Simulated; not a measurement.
**AlP, response to strain**

The parent structure is AlP in the zinc blende structure (space group F-43m, No. 216).

```
CELL_PARAMETERS angstrom
      0.00000     2.75367     2.75367
      2.75367     0.00000     2.75367
      2.75367     2.75367     0.00000
ATOMIC_POSITIONS crystal
  P  0.25000 0.25000 0.25000
  Al 0.00000 0.00000 0.00000
```

Cartesian axes are those of the cell as printed.

Strains are applied to the cell and any free atomic positions relax; under biaxial strain the out-of-plane vector relaxes too; under stress the whole cell relaxes.

Levels (PAW, earlier PAW set): PBE (420 eV, no spin-orbit coupling); PBEsol (420 eV, no spin-orbit coupling).

The base cell above is that of PBE; each level relaxes its own structures.

Notes on the quantities. energy relative to the base: free energy F.

| case | energy relative to the base, PBE | energy relative to the base, PBEsol |
|---|---|---|
| biaxial strain +4.47 %, plane normal [110], relaxed out of plane | +43 meV/atom | [?] |
| biaxial strain +3.69 %, plane normal [111], relaxed out of plane | +31 meV/atom | +31 meV/atom |
| uniaxial stress, 5 GPa compression along z | +26 meV/atom | [?] |
| tensor shear ε_yz = +3.54 % | +20 meV/atom | +19 meV/atom |
| uniaxial stress, 8 GPa tension along x | +39 meV/atom | +38 meV/atom |

Question: Complete the table.

Answer: 
- biaxial strain +4.47 %, plane normal [110], relaxed out of plane, energy relative to the base, PBEsol: +43 meV/atom
- uniaxial stress, 5 GPa compression along z, energy relative to the base, PBEsol: +28 meV/atom

The two levels differ by at most about 2.0 meV/atom. They put the cases in the same order.

A biaxial case was relaxed in a doubled cell and then solved in the primitive one. Stability under load was not tested beyond the relaxation.
